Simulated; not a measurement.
```yaml
crystal:
  lattice:
    - [4.07496, 0.00000, 0.00000]
    - [-2.03748, 3.52902, 0.00000]
    - [0.00000, 0.00000, 9.49758]
  atoms:
    - { symbol: Si, position: [0.00000, 0.00000, 0.99548] }
    - { symbol: Si, position: [0.00000, 0.00000, 0.24487] }
    - { symbol: Si, position: [0.33333, 0.66667, 0.32081] }
    - { symbol: Si, position: [0.33333, 0.66667, 0.57020] }
    - { symbol: Ge, position: [0.66667, 0.33333, 0.65132] }
    - { symbol: Ge, position: [0.66667, 0.33333, 0.91437] }
```

Computed with PBE (plane waves to 420 eV, PAW). Spin–orbit coupling is left out; PBE gaps are too small against experiment. Its k-point mesh 9×9×4, Fermi–Dirac width 0.01 eV.

Task: This cell holds two materials in layers. Name them, and give its gap.

Result: A (111) superlattice of 2 double layers of Si and 1 of Ge (both in the diamond type), in-plane lattice that of Ge; the cell holds Si4Ge2.
- strain of bulk Si held on this lattice, in plane and along the normal = +5.35 %, then -1.93 %
- PBE gap of the superlattice over the mesh and listed points off it = 0.18 eV
